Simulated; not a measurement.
Cell and atoms of amorphous carbon (C96):

```xyz
96
Lattice="9.4108 0.0699 -0.1979 0.0694 10.1665 0.1493 -0.1980 0.1493 9.5501" Properties=species:S:1:pos:R:3 pbc="T T T"
C      2.7448     5.2754     2.4926
C      6.8661     2.4839     3.8738
C      8.0383     1.8952     3.5030
C      6.7308     3.8628     1.1958
C      6.0763     2.5330     6.1616
C      5.3883     3.8076     1.8202
C      3.8274     7.4863     7.3160
C      3.7350     2.1397     6.1768
C      2.5307     2.8404     6.7197
C      3.2699     2.8148     2.9075
C      4.2940     5.5848     6.1577
C      5.1442     4.5648     5.6166
C      5.2934     9.2632     5.7638
C      8.7698     0.4273     5.0081
C      8.3691     6.9773     5.5143
C      1.7142     6.1966     0.4558
C      8.5438     2.9188     5.6393
C      6.8596     0.8442     0.4169
C      9.1130     1.2170     0.2361
C      8.6586     8.2595     4.9995
C      8.6317     4.0374     7.7445
C      2.5725     1.7529     3.7095
C      5.6512     0.3566     9.2817
C      7.1127     0.2879     1.7010
C      1.2362     0.4558     2.1053
C      4.5746     6.9896     6.2008
C      8.1526     4.3502     8.9894
C      8.6170     5.5648     1.3278
C      2.2037     9.5046     7.3395
C      8.6406     2.6387     7.1787
C      8.8872     6.4222     6.7091
C      9.3541     0.9316     1.6172
C      6.4948     4.7163     5.2007
C      4.0204     5.8486     2.6725
C      1.7246     1.8561     7.3322
C      8.9203     4.9829     6.7371
C      4.6857     2.7918     2.5978
C      2.4462    10.1346     4.9177
C      6.6634     6.7325     3.4934
C      1.5991     5.8625     1.8429
C      7.3107     5.1211     1.6773
C      0.1670     9.3757     5.5844
C      6.4158     5.7744     2.4515
C      2.5470     0.7037     7.8108
C      7.5557     3.2707     0.2275
C      4.0129     0.9265     7.2358
C      7.5200     1.9388     7.8775
C      4.2289     7.2564     2.9849
C      1.2832     9.1701     8.4771
C      5.2680     1.0017     8.0433
C      5.7070     9.1418     0.7079
C      7.6089     8.8572     4.2129
C      2.5508     4.1181     7.1745
C      6.5634     9.1852     1.9564
C      1.1508     2.3967     4.1449
C      1.6413     0.2304     9.1934
C      0.4471     1.1112     9.0225
C      0.3334     8.2892     8.3276
C      3.1425     6.4820     8.0553
C      5.1799     5.0849     2.3992
C      8.9452     4.3245     5.5326
C      5.8655     0.1550     4.8221
C      6.6748     8.2759     3.2227
C      7.5853     1.9674     9.3727
C      8.1828     0.9782     2.4240
C      0.1019     7.0031     7.9850
C      1.6423     9.5704     5.8702
C      7.4167    10.1328     4.6995
C      2.4689     3.9356     2.9231
C      8.8745     5.4100    -0.0172
C      2.9935     9.4770     2.2614
C      0.3951     6.1895     9.1953
C      3.5231     8.8264     7.3241
C      0.3296     5.5862     2.3633
C      3.2648     5.2933     7.1782
C      9.1421     1.9106     4.5750
C      0.4628     1.8535     7.8226
C      2.2178     0.2469     3.2546
C      5.4365     7.5636     3.8751
C      6.3123     1.6940     7.3105
C      4.9512     1.0448     4.3025
C      7.4796     5.9598     4.6234
C      8.6954     5.0570     4.3200
C      2.1959    10.1453     1.2660
C      4.4281     9.7205     6.7815
C      3.4794     1.1881     4.8297
C      2.7227     6.8118     9.3973
C      7.0421     3.1931     5.2467
C      1.1964     3.6804     3.6186
C      3.6437     7.6370     0.6479
C      3.4850     8.1609     2.1454
C      0.2231     4.7905     3.5660
C      4.7985     8.2266     0.3995
C      5.5012     2.0681     3.4590
C      5.1838     7.9137     5.3211
C      4.8685     3.1046     5.9677
```

Calculation: PBE-D3(BJ), scalar-relativistic without spin-orbit coupling (plane waves to 420 eV, PAW). In the spin-polarised cell the level spacing at the Fermi energy can part levels of unlike spin.

A CHGNet melt-quench gave the starting glass, which DFT then relaxed. The hot cell started wider than the set density and was brought back towards it in steps. It is the lowest in DFT energy of 2 quenches. It is a model cell: composition and starting density were chosen by hand, and all elements were melted together. The geometry includes D3(BJ) dispersion. A short ab initio anneal came between quench and relaxation. Its density started from a set value of 2.08 and ended at 2.10 g/cm³. Cooling (nominally 820 K/ps over its main leg) ran many orders faster than in experiment, which tends to leave more defects and strain. Values belong to this one cell and scatter from quench to quench. Volume and shape were free in the relaxation. On a 2×2×2 Γ-centred mesh force components of up to 0.22 eV/Å stay, since the relaxation ran on one k-point at (1/4, 1/4, 1/4).

Cut-offs for bonds: C-C 1.82 Å.

Problem. Give the coordination numbers, mean bond lengths and angles.

Solution. 
```json
{
  "Mean coordination of C": "3.15 (3 with 2, 76 with 3, 17 with 4)",
  "Mean C-C bond": "1.469 Å (spread 0.082 Å, 151 counted)",
  "Bond angle at C": "mean 116.4°, spread 13.1°"
}
```
